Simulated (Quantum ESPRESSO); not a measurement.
## A self-consistent single point of CdSiP2 (I-42d, 8 atoms in the cell) with Quantum ESPRESSO

Computed with PBE, GBRV 1.5 ultrasoft (PBE) pseudopotentials (plane waves; Quantum ESPRESSO).

Input:

```fortran
&control
 calculation = 'scf'
 prefix = 'cdsip2'
 outdir = './tmp/'
 pseudo_dir = './'
 tprnfor = .true.
 tstress = .true.
/
&system
 ibrav = 0
 nat = 8
 ntyp = 3
 ecutwfc = 40
 ecutrho = 200
 occupations = 'smearing'
 smearing = 'gauss'
 degauss = 0.0099958
/
&electrons
 conv_thr = 1.0e-11
/
ATOMIC_SPECIES
Cd   112.4140  cd_pbe_v1.uspp.F.UPF
Si    28.0850  si_pbe_v1.uspp.F.UPF
P     30.9738  p_pbe_v1.5.uspp.F.UPF
ATOMIC_POSITIONS angstrom
Cd    0.00000000    2.75249500    2.71216200
Cd    0.00000000    0.00000000    0.00000000
Si    2.75249500    0.00000000    2.71216200
Si    0.00000000    0.00000000    5.42432400
P     1.37624750    1.41698443   -1.35608100
P     1.37624750    1.33551057    4.06824300
P     4.08800557    1.37624750    1.35608100
P    -1.33551057    1.37624750    6.78040500
K_POINTS automatic
5 5 5  0 0 0
CELL_PARAMETERS angstrom
  -2.75249500     2.75249500     5.42432400
   2.75249500    -2.75249500     5.42432400
   2.75249500     2.75249500    -5.42432400
```

The program printed (abridged):

```
     Message from routine setup:
     using ibrav=0 with symmetry is DISCOURAGED, use correct ibrav instead
     G-vector sticks info
     --------------------
     sticks:   dense  smooth     PW     G-vecs:    dense   smooth      PW
     Sum        2403    1925    557                52995    37937    5959

     bravais-lattice index     =            0
     lattice parameter (alat)  =      12.6168  a.u.
     unit-cell volume          =    1109.3160 (a.u.)^3
     number of atoms/cell      =            8
     number of atomic types    =            3
     number of electrons       =        52.00
     number of Kohn-Sham states=           31
     kinetic-energy cutoff     =      40.0000  Ry
     charge density cutoff     =     200.0000  Ry
     scf convergence threshold =      1.0E-11
     mixing beta               =       0.7000
     number of iterations used =            8  plain     mixing
     Exchange-correlation=  SLA  PW   PBX  PBC
                           (   1   4   3   4   0   0   0)

     crystal axes: (cart. coord. in units of alat)
               a(1) = (  -0.412266   0.412266   0.812449 )
               a(2) = (   0.412266  -0.412266   0.812449 )
               a(3) = (   0.412266   0.412266  -0.812449 )

     reciprocal axes: (cart. coord. in units 2 pi/alat)
               b(1) = (  0.000000  1.212810  0.615423 )
               b(2) = (  1.212810  0.000000  0.615423 )
               b(3) = (  1.212810  1.212810  0.000000 )

     ./cd_pbe_v1.uspp.F.UPF
     Pseudo is Ultrasoft + core correction, Zval = 12.0
     Using radial grid of  889 points,  6 beta functions with:
     Q(r) pseudized with  6 coefficients,  rinner =    1.000   1.000   1.000
                                                       1.000   1.000

     ./si_pbe_v1.uspp.F.UPF
     Pseudo is Ultrasoft + core correction, Zval =  4.0
     Using radial grid of  899 points,  6 beta functions with:
     Q(r) pseudized with  8 coefficients,  rinner =    0.900   0.900   0.900
                                                       0.900   0.900

     ./p_pbe_v1.5.uspp.F.UPF
     Pseudo is Ultrasoft + core correction, Zval =  5.0
     Using radial grid of  903 points,  6 beta functions with:
     Q(r) pseudized with  8 coefficients,  rinner =    1.300   1.300   1.300
                                                       1.300   1.300

     atomic species   valence    mass     pseudopotential
     Cd               12.00   112.41400     Cd( 1.00)
     Si                4.00    28.08500     Si( 1.00)
     P                 5.00    30.97380     P ( 1.00)

      8 Sym. Ops. (no inversion) found ( 4 have fractional translation)

   Cartesian axes

     site n.     atom                  positions (alat units)
         1        Cd     tau(   1) = (   0.0000000   0.4122657   0.4062247  )
         2        Cd     tau(   2) = (   0.0000000   0.0000000   0.0000000  )
         3        Si     tau(   3) = (   0.4122657   0.0000000   0.4062247  )
         4        Si     tau(   4) = (   0.0000000   0.0000000   0.8124494  )
         5        P      tau(   5) = (   0.2061329   0.2122344  -0.2031123  )
         6        P      tau(   6) = (   0.2061329   0.2000313   0.6093370  )
         7        P      tau(   7) = (   0.6122970   0.2061329   0.2031123  )
         8        P      tau(   8) = (  -0.2000313   0.2061329   1.0155617  )

     number of k points=    18  Gaussian smearing, width (Ry)=  0.0100
                       cart. coord. in units 2pi/alat
        k(    1) = (   0.0000000   0.0000000   0.0000000), wk =   0.0160000
        k(    2) = (   0.2425620   0.2425620   0.0000000), wk =   0.0640000
        k(    3) = (   0.4851240   0.4851240   0.0000000), wk =   0.0640000
   [... 15 lines left out ...]

     Dense  grid:    52995 G-vectors     FFT dimensions: (  60,  60,  60)

     Smooth grid:    37937 G-vectors     FFT dimensions: (  60,  60,  54)

     Initial potential from superposition of free atoms

     starting charge      50.9979, renormalised to      52.0000

     negative rho (up, down):  4.803E-02 0.000E+00

     Self-consistent Calculation

     iteration #  1     ecut=    40.00 Ry     beta= 0.70
     Davidson diagonalization with overlap
     ethr =  1.00E-02,  avg # of iterations =  3.2

     Threshold (ethr) on eigenvalues was too large:
     Diagonalizing with lowered threshold

     Davidson diagonalization with overlap
     ethr =  4.87E-04,  avg # of iterations =  2.0

     negative rho (up, down):  4.738E-02 0.000E+00

     total energy              =    -310.66722247 Ry
     estimated scf accuracy    <       0.26906251 Ry

     iteration #  2     ecut=    40.00 Ry     beta= 0.70
     Davidson diagonalization with overlap
     ethr =  5.17E-04,  avg # of iterations =  2.1

     negative rho (up, down):  4.870E-02 0.000E+00

     total energy              =    -310.73318624 Ry
     estimated scf accuracy    <       0.08978884 Ry

     iteration #  3     ecut=    40.00 Ry     beta= 0.70
     Davidson diagonalization with overlap
     ethr =  1.73E-04,  avg # of iterations =  2.7

     negative rho (up, down):  4.913E-02 0.000E+00

     total energy              =    -310.75071111 Ry
     estimated scf accuracy    <       0.00193606 Ry

   [... 7 blocks of this kind left out ...]

     iteration # 11     ecut=    40.00 Ry     beta= 0.70
     Davidson diagonalization with overlap
     ethr =  2.55E-13,  avg # of iterations =  3.9

     negative rho (up, down):  4.934E-02 0.000E+00

     total energy              =    -310.75129997 Ry
     estimated scf accuracy    <          2.0E-11 Ry

     iteration # 12     ecut=    40.00 Ry     beta= 0.70
     Davidson diagonalization with overlap
     ethr =  1.00E-13,  avg # of iterations =  2.7

     negative rho (up, down):  4.934E-02 0.000E+00

     End of self-consistent calculation

          k = 0.0000 0.0000 0.0000 (  4789 PWs)   bands (ev):

    -5.3668  -3.3300  -3.3300  -3.3029  -1.4941  -1.3722  -1.3195  -1.3195
    -1.1350  -1.0363  -0.9728  -0.4738  -0.4503  -0.3594  -0.3594   0.9373
     2.5788   3.2278   3.2278   3.5620   3.9405   4.9305   4.9305   7.3648
     7.3648   7.4863   8.7334   9.0910   9.4449  10.3886  10.3886

          k = 0.2426 0.2426 0.0000 (  4743 PWs)   bands (ev):

    -5.1198  -3.5717  -3.4411  -3.3281  -1.4504  -1.3449  -1.3410  -1.3092
    -1.1028  -1.0366  -0.9760  -0.8534  -0.6288  -0.3839  -0.0625   1.0405
     2.3883   3.2069   3.6027   4.0968   4.1030   5.1127   5.2540   5.6981
     6.5900   7.2378   9.2551   9.6908  10.3236  10.8150  10.9127

   [... 16 blocks of this kind left out ...]

     the Fermi energy is     8.1206 ev

!    total energy              =    -310.75129997 Ry
     estimated scf accuracy    <          2.7E-12 Ry
     smearing contrib. (-TS)   =      -0.00000000 Ry
     internal energy E=F+TS    =    -310.75129997 Ry

     The total energy is F=E-TS. E is the sum of the following terms:
     one-electron contribution =     -75.17851006 Ry
     hartree contribution      =      73.33311262 Ry
     xc contribution           =    -111.22400150 Ry
     ewald contribution        =    -197.68190103 Ry

     convergence has been achieved in  12 iterations

     negative rho (up, down):  4.934E-02 0.000E+00

     Forces acting on atoms (cartesian axes, Ry/au):

     atom    1 type  1   force =     0.00000000    0.00000000    0.00000000
     atom    2 type  1   force =     0.00000000    0.00000000   -0.00000000
     atom    3 type  2   force =     0.00000000    0.00000000   -0.00000000
     atom    4 type  2   force =    -0.00000000   -0.00000000   -0.00000000
     atom    5 type  3   force =     0.00000000    0.09891210    0.00000000
     atom    6 type  3   force =     0.00000000   -0.09891210    0.00000000
     atom    7 type  3   force =    -0.09891210    0.00000000    0.00000000
     atom    8 type  3   force =     0.09891210   -0.00000000   -0.00000000

     Total force =     0.197824     Total SCF correction =     0.000002

     negative rho (up, down):  4.934E-02 0.000E+00
          total   stress  (Ry/bohr**3)                   (kbar)     P=       54.46
   0.00039364   0.00000000   0.00000000           57.91        0.00        0.00
   0.00000000   0.00039364   0.00000000            0.00       57.91        0.00
   0.00000000   0.00000000   0.00032333            0.00        0.00       47.56

   JOB DONE.
```

The run converged in 12 iterations.

The starting cell was generated: these elements placed on a structure prototype, without a prior relaxation; it need not be a known phase or ordering of this composition. Its lattice was rescaled by a random factor within 2.5 % of one. With a pressure of about 5 GPa the cell is away from its equilibrium volume at this level. Forces in this geometry exceed 1 eV/Å.

Cost on one core of a shared machine: roughly 90 s.
